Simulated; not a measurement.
Consider Ni in the fcc (Cu type) structure (space group Fm-3m, No. 225; a = 3.5210 Å; ferromagnetic; relaxed with 0.1 eV smearing). Axes: x, y, z lie along the cube axes.

All numbers come from Kohn–Sham DFT with the PBE functional, run with PAW and 420 eV plane waves, spin-orbit coupling left out, earlier PAW set.

Strains are applied to the cell and any free atomic positions relax; under biaxial strain the out-of-plane vector relaxes too; under stress the whole cell relaxes.

One change was made to it. Results:

| quantity | base | after |
|---|---|---|
| shortest interatomic distance | 2.490 Å | 2.480 Å |
| energy relative to the base (free energy F) | 0 meV/atom | +0.9 meV/atom |

Question: Which of these changes matches the shifts?
A. biaxial strain +2.61 %, plane normal [001], relaxed out of plane
B. uniaxial stress, 5 GPa tension along z
C. uniaxial stress, 2 GPa compression along z
D. biaxial strain +2.50 %, plane normal [001], relaxed out of plane

Answer: C, uniaxial stress, 2 GPa compression along z. For comparison, the energy relative to the base in the other runs: biaxial strain +2.61 %, plane normal [001], relaxed out of plane gives +10 meV/atom; biaxial strain +2.50 %, plane normal [001], relaxed out of plane gives +9.4 meV/atom; uniaxial stress, 5 GPa tension along z gives +5.0 meV/atom.

Other magnetic orders, which the real material may have, were not ruled out. Stability under load was not tested beyond the relaxation.
